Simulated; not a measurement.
Converging the k-point mesh: a (100) slab of NbO2 (cut from a parent of space group no. 136; 12 atoms in the cell)

```
CELL_PARAMETERS angstrom
      4.96240     0.00000     0.00000
      0.00000     2.91899     0.00000
      0.00000     0.00000    23.54600
ATOMIC_POSITIONS crystal
  Nb 0.50000 0.50000 0.34193
  Nb 0.00000 0.00000 0.44731
  O  0.71183 0.00000 0.38658
  O  0.28817 0.00000 0.29729
  O  0.21183 0.50000 0.40267
  O  0.78817 0.50000 0.49196
  Nb 0.50000 0.50000 0.55269
  Nb 0.00000 0.00000 0.65807
  O  0.71183 0.00000 0.59733
  O  0.28817 0.00000 0.50804
  O  0.21183 0.50000 0.61342
  O  0.78817 0.50000 0.70271
```

Method of the run: PBEsol, default PAW files made with PBE (plane waves).

Base settings: basis.ecutwfc = 420 eV; kpoints.mp_grid.grid = 3 6 1; hamiltonian.xc = pbesol; hamiltonian.pseudopotentials = {kind: paw} (the program's default PAW files); scf.occupations.method = gaussian; scf.occupations.width = 0.1 eV.

Only quantities that move along the ladder and can be compared are tabulated.

The count of work is k-points × plane waves × bands × iterations; it is no time. Core times come from one kind of shared machine, to one figure; runs under 30 s give none.

The starting cell comes from a database of computed structures (which also holds hypothetical and non-ambient phases and stackings), without a prior relaxation at this level. The slab is cut from that crystal, and its faces are unrelaxed. Its lattice was rescaled by up to half a per cent. Spin polarisation is off. In the base run, forces exceed 1 eV/Å. Without a gap this mesh is coarse (it stands for a supercell whose shortest in-plane vector is 15 Å).

| kpoints.mp_grid.grid | free energy less the last step's (meV/atom) | largest difference of a force vector from the last step's (eV/Å) | count of work / last | core time / last (rough) |
|---|---|---|---|---|
| 2 2 1 | -62.15 | 0.827 | 0.052 | – |
| 2 3 1 | -22.77 | 0.771 | 0.033 | – |
| 3 4 1 | 6.35 | 0.433 | 0.050 | – |
| 3 5 1 | 10.54 | 0.182 | 0.056 | – |
| 3 6 1 | 0.07 | 0.286 | 0.067 | – |
| 4 6 1 | 0.47 | 0.288 | 0.11 | – |
| 4 7 1 | -2.32 | 0.183 | 0.11 | – |
| 5 8 1 | -0.37 | 0.122 | 0.14 | – |
| 6 10 1 | 3.30 | 0.063 | 0.20 | – |
| 7 11 1 | 0.60 | 0.092 | 0.20 | 0.2 |
| 8 13 1 | -1.18 | 0.043 | 0.29 | 0.3 |
| 9 15 1 | 0.66 | 0.044 | 0.30 | 0.3 |
| 11 18 1 | -0.08 | 0.024 | 0.50 | 0.8 |
| 13 21 1 | -0.03 | 0.020 | 0.57 | 0.6 |
| 15 25 1 | 0.08 | 0.007 | 0.77 | 1 |
| 17 29 1 | 0.00 | 0.000 | 1.0 | 1 |

Coarsest kpoints.mp_grid.grid that holds the forces within 0.01 eV/Å: not settled: the last two steps still differ by 0.007 eV/Å, over half the tolerance, so the ladder does not show it.

Coarsest kpoints.mp_grid.grid that holds the free energy within 2 meV/atom of the last step, with all finer ones: 7 11 1, at 0.20 of the last step's count of work and about 0.2 of the last step's time; the step before is off by 3.3 meV/atom.

Keys are those of the program.
